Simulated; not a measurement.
## Parameter sweep on ScBRh3 (Pm-3m, 5 atoms in the cell)

```
CELL_PARAMETERS angstrom
      4.03804     0.00000     0.00000
      0.00000     4.03804     0.00000
      0.00000     0.00000     4.03804
ATOMIC_POSITIONS crystal
  Sc 0.00000 0.00000 0.00000
  Rh 0.00000 0.50000 0.50000
  Rh 0.50000 0.00000 0.50000
  Rh 0.50000 0.50000 0.00000
  B  0.50000 0.50000 0.50000
```

Base run A: PBEsol, harder PAW files (source: dft) made with PBE, self-consistent single point.

Its settings: basis.ecutwfc = 710 eV; kpoints.mp_grid.grid = 4 4 4; hamiltonian.xc = pbesol; hamiltonian.pseudopotentials = {kind: paw, source: dft}; scf.occupations.method = cold; scf.occupations.width = 0.1 eV.

The starting cell comes from a database of published, mostly measured structures (it also holds non-ambient and calculated ones), without a prior relaxation at this level. Its lattice was rescaled by a random factor within 2.5 % of one. Spin polarisation is off. In the base run, with a pressure of about 5 GPa the cell is away from its equilibrium volume at this level. The program's pressure includes its estimate of the finite-basis (Pulay) stress. Without a gap this mesh is coarse (it stands for a supercell whose shortest vector is 16 Å).

ΔF is the free energy per atom less that of run A. 

Run A gave: pressure (GPa) 5.43; iterations 10.

Runs:
- B: scf.mixing.algorithm, scf.mixing.ndim = anderson, default
- C: scf.mixing.algorithm, scf.mixing.ndim = anderson, 20
- D: scf.mixing.algorithm, scf.mixing.ndim = broyden, default
- E: scf.mixing.algorithm, scf.mixing.ndim = broyden, 3
- F: scf.mixing.algorithm, scf.mixing.ndim = msr1, default
- G: scf.mixing.algorithm, scf.mixing.ndim = msr1, 1

Question: Which runs reach the base run's state, and which is quickest in iterations?

Answer: Runs B, C, D, E, F, G ended on the same solution as A (within 1 meV/atom). The fewest iterations to that state were 10 (A, C, F); the most were 19.

| run | ΔF (meV/atom) | pressure (GPa) | iterations |
|---|---|---|---|
| A | 0.00 | 5.43 | 10 |
| B | 0.00 | 5.43 | 11 |
| C | 0.00 | 5.43 | 10 |
| D | 0.00 | 5.43 | 11 |
| E | 0.00 | 5.43 | 12 |
| F | 0.00 | 5.43 | 10 |
| G | 0.00 | 5.43 | 19 |

Keys are those of the program.
